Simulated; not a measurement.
## Thickness series in AlAs

The parent structure is AlAs in the zinc blende structure (space group F-43m, No. 216; a = 5.7281 Å). Axes: x, y, z lie along the cube axes.

Free-standing slabs (2 atom(s) a layer) normal to [110] with 15 Å of vacuum; in-plane cell held at bulk.

Level of theory: PBE, PAW, 420 eV (scalar-relativistic without spin-orbit coupling), earlier PAW set.

Task: Only one of these has a direct gap. Which?
A. 7 layers
B. 5 layers
C. 2 layers
D. 6 layers
E. 1 layer

Result: E, 1 layer. Computed: 5 layers: indirect, Γ → X; 2 layers: indirect, Γ → Γ–X (90 % along); 6 layers: indirect, Γ → X; 7 layers: indirect, Γ → X; 1 layer: direct at U

Whether these cells are dynamically stable was not tested. Labels are those of the standard path for the cell's own space group.
